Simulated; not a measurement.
Input:

End structure of the (100) surface of zinc-blende HgTe in its 1x1 cell (cut with top plane Te, bottom plane Te), relaxed from an ideal cut (the real face may reconstruct), outermost plane spacing 1.66 Å in the ideal cut (one of several cuts of this face), with 1 Te a cell over the bulk's ratio, from a spin-polarised start:

```xyz
9
Lattice="4.7018 0.0000 0.0000 0.0000 4.7018 0.0000 0.0000 0.0000 29.5000" Properties=species:S:1:pos:R:3 pbc="T T T"
Te     0.0000     2.3509     8.1984
Hg     2.3509     2.3509     9.6966
Te     2.3509     0.0000    11.4690
Hg     0.0000     0.0000    13.0742
Te     0.0000     2.3509    14.7500
Hg     2.3509     2.3509    16.4258
Te     2.3509     0.0000    18.0310
Hg     0.0000     0.0000    19.8034
Te     0.0000     2.3509    21.3016
```

Model: 9-atom slab, Hg4Te5, 13.3 Å thick at the start, 6x6x1 mesh, Fermi-Dirac 0.025 eV, dipole correction, all atoms relaxed; held to the start's symmetry, so lower structures may exist; spin-polarised from one start with parallel moments (other orders not tried), ending with about 0.7 μB a cell, a value that depends on the mesh; orders that need a larger cell were not tried, no spin-orbit, no U. The slab shows no gap over 0.04 eV on its mesh.

### Question
What work function of the top face does PBE run with an electronic-structure code give?

### Answer
5.68 eV
